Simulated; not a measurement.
A calculation on cubic perovskite BaZrO₃ returned lattice constant a 4.230 Å, bulk modulus 171 GPa.

For reference: lattice constant a 4.191 Å (measured, temperature not stated, no zero-point or thermal correction; as tabulated in Evaestov et al. (2010), arXiv:1010.1170); bulk modulus 189 GPa (measured, temperature not stated, no zero-point or thermal correction; as tabulated in Sepliarsky et al. (2023), arXiv:2212.03924).

Which level of theory produced these numbers?
A) Hartree–Fock
B) PBEsol
C) r²SCAN+rVV10
D) r²SCAN+SOC

A, Hartree–Fock

The others give: r²SCAN+SOC 4.205 Å, 163 GPa; PBEsol 4.181 Å, 163 GPa; r²SCAN+rVV10 4.193 Å, 167 GPa.

Unless a cell is named, each level is at its own relaxed cell (Hartree–Fock 15.14, PBEsol 14.61, r²SCAN+SOC 14.87, r²SCAN+rVV10 14.75 Å³/atom).

The program's density-functional and Hartree–Fock values are scalar-relativistic unless marked +SOC, with PAW data made under PBE.
